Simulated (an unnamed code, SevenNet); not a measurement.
How well does each level of theory give the lattice parameter c of C11b MoSi2?

Reference value: 7.845 Å (measured, temperature not stated, not corrected to a static lattice; as tabulated in Pavlosiuk et al. (2022), arXiv:2202.05362).

Q: What do SevenNet-l3i5, LDA, BLYP, PBE, revPBE, PBE-D3(BJ), PBE-D4, r²SCAN, r²SCAN-D4, r²SCAN+rVV10, HSE06, PBE0 give, and how far is each from the reference?

A: 
```json
[
 {"level (code)": "SevenNet-l3i5", "value (Å)": "7.873", "difference (%)": "+0.36"},
 {"level (code)": "LDA (unnamed code)", "value (Å)": "7.777", "difference (%)": "-0.87"},
 {"level (code)": "BLYP (unnamed code)", "value (Å)": "7.962", "difference (%)": "+1.49"},
 {"level (code)": "PBE (unnamed code)", "value (Å)": "7.873", "difference (%)": "+0.36"},
 {"level (code)": "revPBE (unnamed code)", "value (Å)": "7.896", "difference (%)": "+0.65"},
 {"level (code)": "PBE-D3(BJ) (unnamed code)", "value (Å)": "7.796", "difference (%)": "-0.62"},
 {"level (code)": "PBE-D4 (unnamed code)", "value (Å)": "7.804", "difference (%)": "-0.52"},
 {"level (code)": "r²SCAN (unnamed code)", "value (Å)": "7.818", "difference (%)": "-0.34"},
 {"level (code)": "r²SCAN-D4 (unnamed code)", "value (Å)": "7.799", "difference (%)": "-0.59"},
 {"level (code)": "r²SCAN+rVV10 (unnamed code)", "value (Å)": "7.810", "difference (%)": "-0.45"},
 {"level (code)": "HSE06 (unnamed code)", "value (Å)": "7.799", "difference (%)": "-0.59"},
 {"level (code)": "PBE0 (unnamed code)", "value (Å)": "7.796", "difference (%)": "-0.62"}
]
```

The reference's temperature isn't stated, so close values are not ranked against it.

The reference isn't brought to a static lattice, while the calculations are for one, so the differences are not the levels' errors alone.  HSE06 and PBE0: exact exchange on metals is sensitive to the k mesh and can open a false gap. Cutoffs and k meshes differ between the levels. The unnamed code's density-functional and Hartree–Fock values are scalar-relativistic unless marked +SOC, with PAW data made under PBE.

Machine-learned potentials (SevenNet-l3i5) are trained on DFT data: a solid inside that data is no test of them.

Differences are worked out from the printed values.

The unnamed code is an electronic-structure program.
